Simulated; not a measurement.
**NaBr: pressure series**

Start from NaBr in the rock salt structure (space group Fm-3m, No. 225; a = 5.9272 Å).

Cell and atoms are relaxed at each pressure.

All numbers come from Kohn–Sham DFT with the PBEsol functional, run with PAW and 420 eV plane waves, no SOC.

Notes on the quantities. enthalpy: H = E + PV relative to the base's energy.

```json
[
 {"case": "base", "enthalpy": "–", "density": "3.28 g/cm³", "band gap": "4.07 eV"},
 {"case": "pressure −2 GPa", "enthalpy": "-0.34 eV/atom", "density": "2.90 g/cm³", "band gap": "3.75 eV"},
 {"case": "pressure −1 GPa", "enthalpy": "-0.17 eV/atom", "density": "3.11 g/cm³", "band gap": "3.92 eV"},
 {"case": "pressure 1.8 GPa", "enthalpy": "+0.28 eV/atom", "density": "3.52 g/cm³", "band gap": "___"},
 {"case": "pressure 4.2 GPa", "enthalpy": "+0.63 eV/atom", "density": "3.78 g/cm³", "band gap": "4.52 eV"},
 {"case": "pressure 9 GPa", "enthalpy": "+1.28 eV/atom", "density": "4.17 g/cm³", "band gap": "4.91 eV"},
 {"case": "pressure 18 GPa", "enthalpy": "+2.36 eV/atom", "density": "4.70 g/cm³", "band gap": "5.50 eV"},
 {"case": "pressure 30 GPa", "enthalpy": "+3.64 eV/atom", "density": "5.23 g/cm³", "band gap": "5.61 eV"},
 {"case": "pressure 45 GPa", "enthalpy": "+5.10 eV/atom", "density": "___", "band gap": "5.18 eV"},
 {"case": "pressure 60 GPa", "enthalpy": "+6.44 eV/atom", "density": "6.17 g/cm³", "band gap": "4.80 eV"}
]
```

**Question.** What belongs in the blanks?

**Answer.** 
- pressure 1.8 GPa, band gap: 4.28 eV
- pressure 45 GPa, density: 5.74 g/cm³

Load acts through the strain it causes; cell and atoms are relaxed under it. No phonon test of stability was made. No other phases were tried under pressure.
